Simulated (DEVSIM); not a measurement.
Device: abrupt In0.49Ga0.51P n-p junction, at 250 K.

| layer (left to right) | material | thickness (μm) | Nd (cm⁻³) | Na (cm⁻³) | τn (s) | τp (s) |
|---|---|---|---|---|---|---|
| 1 | In0.49Ga0.51P | 0.140 | 1.3e15 | - | 1.5e-9 | 1.5e-9 |
| 2 | In0.49Ga0.51P | 9.80 | - | 1.6e16 | 1.5e-9 | 1.5e-9 |

Left contact: ohmic. Right contact: ohmic. Voltage is applied to the left contact. Recombination: SRH at mid-gap, Auger. Mobility is constant in doping. Where it depends on doping, it is μmin + (μ − μmin)/(1 + (N/Nref)^α).

This is a model device: material constants are rounded textbook-type values typed into the input, and sizes, dopings and lifetimes were drawn at random. Values at 300 K; Nc and Nv go as T^1.5, mobilities as T to minus their exponent, the gap by Varshni's rule with the affinity fixed. The table also holds parameters that only a changed run uses.

```
parameter         In0.49Ga0.51P
----------------  -------------
gap (eV)                   1.89
affinity (eV)                 4
permittivity               11.8
Nc (cm⁻³)                  9e17
Nv (cm⁻³)                1.3e19
μn (cm²/Vs)                1500
μp (cm²/Vs)                  80
μn,min                      400
μp,min                       15
Nref,n                     2e16
Nref,p                   1.5e17
αn                          0.7
αp                          0.8
T exponent of μn           1.66
T exponent of μp              2
Cn (cm⁶/s)                3e-30
Cp (cm⁶/s)                3e-30
Varshni α (eV/K)         0.0005
Varshni β (K)               250
```

Simulated with DEVSIM: 1D drift-diffusion, Boltzmann statistics, complete ionisation; no tunnelling, impact ionisation, image-force lowering or self-heating.

Base results: dark forward voltage at 100 A/cm² (V) 1.887; largest field in the device at zero bias (V/cm) 62000; dark forward voltage at 1 A/cm² (V) 1.472; potential step across the device at zero bias (V) 1.636.

Problem. What follows from this one change: minority lifetime in layer 2 1.5e-09 → 1.5e-10 s?

Solution. dark forward voltage at 100 A/cm² 1.887 → 1.913 V; largest field in the device at zero bias little changed (62000 V/cm); dark forward voltage at 1 A/cm² little changed (1.471 V); potential step across the device at zero bias little changed (1.636 V).

Problem. What follows from this one change: temperature 250 → 500 K?

Solution. dark forward voltage at 100 A/cm² 1.887 → 2.144 V; largest field in the device at zero bias 62000 → 48000 V/cm; dark forward voltage at 1 A/cm² 1.472 → 0.880 V; potential step across the device at zero bias 1.636 → 1.169 V.

Problem. What follows from this one change: thickness of layer 2 9.8 → 3.4 μm?

Solution. dark forward voltage at 100 A/cm² 1.887 → 1.692 V; largest field in the device at zero bias little changed (62000 V/cm); dark forward voltage at 1 A/cm² little changed (1.469 V); potential step across the device at zero bias little changed (1.636 V).

Problem. What follows from this one change: doping-dependent mobility in place of the constant one?

Solution. dark forward voltage at 100 A/cm² 1.887 → 1.942 V; largest field in the device at zero bias little changed (62000 V/cm); dark forward voltage at 1 A/cm² little changed (1.473 V); potential step across the device at zero bias little changed (1.636 V).
